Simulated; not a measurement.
# By hand: formation energy of CoP3 (Im-3) from the elements

We look at the formation energy of CoP3 (Im-3) from the elements. Reaction: Co (hcp) + 3 P (black phosphorus) → CoP3 (Im-3). A negative value means that the right-hand side lies lower. The value is per atom of the solid.

CoP3 (Im-3), 16 atoms in the cell; spin state with PBE: no moments. Conventional cell: a = 7.639 Å, b = 7.639 Å, c = 7.639 Å, α = 90.00°, β = 90.00°, γ = 90.00°.

Co (hcp, P6₃/mmc), 2 atoms in the cell; spin state with PBE: parallel moments, net moment 3.2 μB a cell.

Setting: static, neutral cells (PAW) whose structures rest at the PBE+D3(BJ) level. The program runs with its default PAW set. Other levels take these structures. The lattices are those relaxed with PBE+D3(BJ), so at other levels the solids can be strained. No search over spin orders was made beyond those shown. The state moves with the level: Co (hcp) has a net moment of 3.5 μB with r2SCAN+D4 and 3.2 μB with PBE.

Total energies of the cells in eV, at zero smearing width. They compare only within one column; the weights balance every element.

```
cell                  atoms  weight     r2SCAN+D4
--------------------  -----  ------  ------------
CoP3 (Im-3)              16      +1  -29647.08702
Co (hcp)                  2      −2  -10263.35220
P (black phosphorus)      4      −3   -3037.10579
```

r2SCAN+D4: (-29647.08702) − 2 × (-10263.35220) − 3 × (-3037.10579) = -9.065 eV; dividing by 16 atoms gives -0.57 eV/atom.

What follows from the r2SCAN+D4 value: A formula unit of CoP3 has 4 atoms, so it forms with -0.5666 × 4 = -2.266 eV, or -218.6 kJ/mol at 96.485 kJ/mol per eV.
